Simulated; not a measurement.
L1₂ (Cu3Au-type) Pt₃Co was calculated with PBEsol-D3(BJ) (PAW).

Run with plane-wave cutoff 520 eV, 14×14×14 k mesh, Fermi–Dirac smearing 0.05 eV, spin-polarised with parallel moments, scalar-relativistic PAW data made under PBE.

The cell is scaled about its equilibrium volume:

| V (Å³/atom) | P (GPa) | moment (μB per cell of 4 atoms) |
|---|---|---|
| 12.843 | 21.15 | 2.49 |
| 13.117 | 13.21 | 2.54 |
| 13.390 | 6.20 | 2.60 |
| 13.663 | 0.01 | 2.66 |
| 13.936 | -5.45 | 2.72 |
| 14.210 | -10.27 | 2.78 |
| 14.483 | -14.52 | 2.84 |
